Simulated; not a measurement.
# (GaSb)7/(CdS)7 zinc blende (110) superlattice on InP (CdS held in this type, which need not be the stable form)

A (110) superlattice of 7 layers of GaSb and 7 of CdS (both in the zinc blende type), in-plane lattice that of InP; the cell holds Ga7Sb7Cd7S7 (CdS held in this type, which need not be the stable form).

Computed with PBE (plane waves to 420 eV, PAW). No spin–orbit coupling; with elements this heavy it can move edges by tenths of an eV. Its k-point mesh 7×5×1, Fermi–Dirac width 0.01 eV.

```
Property                                                                                           Value
-----------------------------------------------------------------------  -------------------------------
period                                                                                           30.38 Å
in-plane lattice vector                                                                          4.215 Å
strain of bulk GaSb held on this lattice, in plane and along the normal  -4.09 and -4.17 %, then +2.89 %
strain of bulk CdS held on this lattice, in plane and along the normal   +0.59 and +0.51 %, then -0.48 %
PBE gap of the superlattice over the mesh and listed points off it                         under 0.05 eV
```

```yaml
crystal:
  lattice:
    - [4.21475, 0.00000, 0.00000]
    - [0.00000, 5.95575, 0.00000]
    - [0.00000, 0.00000, 30.37745]
  atoms:
    - { symbol: Ga, position: [0.00000, 0.96874, 0.99887] }
    - { symbol: Sb, position: [0.50000, 0.22857, 0.00029] }
    - { symbol: Ga, position: [0.50000, 0.45399, 0.07509] }
    - { symbol: Sb, position: [0.00000, 0.71722, 0.07259] }
    - { symbol: Ga, position: [0.00000, 0.95489, 0.14743] }
    - { symbol: Sb, position: [0.50000, 0.21717, 0.14889] }
    - { symbol: Ga, position: [0.50000, 0.45660, 0.22256] }
    - { symbol: Sb, position: [0.00000, 0.71891, 0.22256] }
    - { symbol: Ga, position: [0.00000, 0.95489, 0.29769] }
    - { symbol: Sb, position: [0.50000, 0.21717, 0.29623] }
    - { symbol: Ga, position: [0.50000, 0.45399, 0.37003] }
    - { symbol: Sb, position: [0.00000, 0.71722, 0.37253] }
    - { symbol: Ga, position: [0.00000, 0.96874, 0.44625] }
    - { symbol: Sb, position: [0.50000, 0.22857, 0.44483] }
    - { symbol: Cd, position: [0.50000, 0.52483, 0.51569] }
    - { symbol: S, position: [0.00000, 0.77986, 0.51543] }
    - { symbol: Cd, position: [0.00000, 0.04119, 0.58456] }
    - { symbol: S, position: [0.50000, 0.28612, 0.58624] }
    - { symbol: Cd, position: [0.50000, 0.54004, 0.65447] }
    - { symbol: S, position: [0.00000, 0.78765, 0.65332] }
    - { symbol: Cd, position: [0.00000, 0.03812, 0.72256] }
    - { symbol: S, position: [0.50000, 0.28584, 0.72256] }
    - { symbol: Cd, position: [0.50000, 0.54004, 0.79065] }
    - { symbol: S, position: [0.00000, 0.78765, 0.79180] }
    - { symbol: Cd, position: [0.00000, 0.04119, 0.86055] }
    - { symbol: S, position: [0.50000, 0.28612, 0.85888] }
    - { symbol: Cd, position: [0.50000, 0.52483, 0.92943] }
    - { symbol: S, position: [0.00000, 0.77986, 0.92969] }
```
